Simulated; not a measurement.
Step 1 of the relaxation of Cd vacancy in zinc-blende CdS, charge −2: positions (Å) and forces (eV/Å). The numbers are results of PBE, PAW (plane waves to 420 eV), not measurements. 2×2×2 shifted k-points, no spin polarisation. The relaxation began from host sites, with small random moves.

```
63
Lattice="11.8530 0.0000 0.0000 0.0000 0.0000 -11.8530 0.0000 11.8530 0.0000" Properties=species:S:1:pos:R:3:forces:R:3 pbc="T T T"
Cd    -0.0034     2.9715    -2.9622   -0.2675   -0.3024    0.2586
Cd     2.9719     2.9648     0.0018   -0.5091   -0.5062    0.4545
Cd     2.9573    -0.0029    -2.9693   -0.2196   -0.2209    0.3020
S      1.4807     4.4376    -1.4763    0.1438    0.2053   -0.1072
S      1.4843     1.4863    -4.4377    0.0925    0.1198   -0.2140
S      4.4494     1.4876    -1.4767    0.1503    0.0593   -0.1545
S      4.4458     4.4483    -4.4531    0.0022   -0.0192    0.0604
Cd    -0.0007     5.9197    -0.0059   -0.0068   -0.0160    0.0558
Cd    -0.0007     8.8970    -2.9581    0.4367    0.3607    0.3301
Cd     2.9572     8.8943    -0.0048   -0.3424    0.3641   -0.3681
Cd     2.9621     5.9292    -2.9547   -0.0873   -0.0107    0.0303
S      1.5231    10.3812    -1.5238   -0.0744   -0.3006    0.0848
S      1.4903     7.4104    -4.4441   -0.0460   -0.1883   -0.1198
S      4.4484     7.4029    -1.4881    0.1146   -0.1236    0.0623
S      4.4360    10.3721    -4.4436    0.2587   -0.0276   -0.1743
Cd     0.0081     0.0035    -5.9247   -0.0437    0.0162    0.0179
Cd     0.0039     2.9584    -8.8832    0.4102   -0.4164   -0.4844
Cd     2.9680     2.9566    -5.9302   -0.1097   -0.0544    0.0099
Cd     2.9598     0.0080    -8.8921   -0.4229    0.3412   -0.3601
S      1.4802     4.4360    -7.4079    0.0796    0.1848    0.1109
S      1.4515     1.4307   -10.3813    0.2127    0.3626    0.0705
S      4.4372     1.4855    -7.4109    0.1961    0.0113    0.1207
S      4.4394     4.4404   -10.3658    0.1759    0.1678   -0.0120
Cd     0.0042     5.9186    -5.9280    0.0044    0.0240    0.0366
Cd    -0.0077     8.8937    -8.8921   -0.4173    0.4810   -0.4267
Cd     2.9576     8.8943    -5.9212   -0.0406    0.0547   -0.0090
Cd     2.9712     5.9230    -8.8919   -0.1419    0.0000   -0.0411
S      1.4749    10.3705    -7.4022    0.1287   -0.0963    0.1107
S      1.4738     7.4125   -10.3707    0.1137   -0.1638    0.0658
S      4.4496     7.4007    -7.4061   -0.0112    0.0154    0.0386
S      4.4377    10.3727   -10.3661    0.2093   -0.1055    0.0472
Cd     5.9312    -0.0015    -0.0075   -0.0237   -0.0229    0.0355
Cd     5.9354     2.9643    -2.9624   -0.0172   -0.0646    0.0528
Cd     8.8844     2.9576     0.0046    0.4646   -0.4227   -0.4491
Cd     8.8896     0.0027    -2.9718    0.4350    0.4344    0.4300
S      7.4147     4.4477    -1.4870   -0.1380    0.1175   -0.0026
S      7.4064     1.4865    -4.4522   -0.1297    0.0085   -0.1098
S     10.4171     1.5061    -1.5118   -0.4857   -0.0436    0.0652
S     10.3659     4.4381    -4.4470    0.0028    0.2588   -0.1290
Cd     5.9283     5.9201    -0.0060   -0.0040    0.0109    0.0330
Cd     5.9229     8.8835    -2.9579   -0.0463    0.1404    0.0291
Cd     8.8971     8.8859    -0.0034    0.3848    0.4304    0.4665
Cd     8.8946     5.9327    -2.9589    0.0576   -0.0466    0.0056
S      7.4150    10.3660    -1.4839   -0.1631   -0.0528   -0.1010
S      7.4003     7.4107    -4.4413    0.0493   -0.0365   -0.0567
S     10.3785     7.4082    -1.4871   -0.0876   -0.1259   -0.0397
S     10.3729    10.3661    -4.4377   -0.0933   -0.0526   -0.2150
Cd     5.9256     0.0055    -5.9335   -0.0460   -0.0300    0.0443
Cd     5.9245     2.9589    -8.8973   -0.0243   -0.0444   -0.0066
Cd     8.8960     2.9676    -5.9217    0.0665   -0.1188   -0.0216
Cd     8.8987     0.0000    -8.8897    0.2497   -0.3019   -0.2783
S      7.4150     4.4392    -7.4090   -0.0764    0.0530    0.0181
S      7.4012     1.4842   -10.3661   -0.1178    0.0503    0.0433
S     10.3749     1.4868    -7.4146   -0.1249    0.0551    0.2633
S     10.3662     4.4375   -10.3712   -0.0559    0.1977    0.1032
Cd     5.9267     5.9201    -5.9202    0.0404    0.0068   -0.0456
Cd     5.9235     8.8953    -8.8833    0.0266    0.0628   -0.0917
Cd     8.8900     8.8960    -5.9329    0.0817    0.0296    0.0186
Cd     8.8859     5.9344    -8.8919    0.1242   -0.0130   -0.0424
S      7.4061    10.3701    -7.3994   -0.1280    0.0068    0.0779
S      7.4070     7.4040   -10.3634   -0.1505   -0.0791   -0.0408
S     10.3795     7.4115    -7.4063   -0.0851   -0.1571    0.1263
S     10.3548    10.4290   -10.3713    0.0255   -0.4667    0.0212
```

The cell's energy here lies 0.46 eV above the relaxed end, reached after 4 steps.
